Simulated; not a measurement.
Start from P in the black-P type structure (space group Cmce, No. 64; a = 3.350 Å, b = 9.898 Å, c = 3.827 Å; layered, stacked along the Cartesian y axis). Axes: x, y, z lie along a, b, c of the conventional cell.

Method: PBEsol-D3(BJ), no spin-orbit coupling. At this level the relaxed cell is a metal with c much too short; real black phosphorus at ambient pressure is a semiconductor, so the responses below are those of this over-compressed metallic state.

Before the change:

| Quantity | Value |
|---|---|
| Shortest interatomic distance | 2.234 Å |
| Pressure | 0.0 GPa |

Modification: the symmetric strain tensor [-0.0201 -0.0043 -0.0094; -0.0043 0.0053 -0.0047; -0.0094 -0.0047 -0.0026], atoms relaxed at fixed cell.

**Question.** How does this affect the largest internal atomic displacement?

**Answer.** The largest internal atomic displacement amounts to 0.029 Å.

**Question.** Predict the new energy relative to the base.

**Answer.** The energy increases by 5.9 meV/atom.

**Question.** What does the calculation give for the shortest interatomic distance after the change?

**Answer.** The shortest interatomic distance falls by 0.021 Å (2.234 Å → 2.213 Å).

**Question.** What does the calculation give for the pressure after the change?

**Answer.** The pressure (mean of the normal stresses, compression positive) goes from zero to 1.4 GPa.

Without a gap, meshes like the base's 15×15×12 leave anisotropic stresses uncertain by several tenths of a GPa, and small strain energies with them. No phonon test of stability was made.
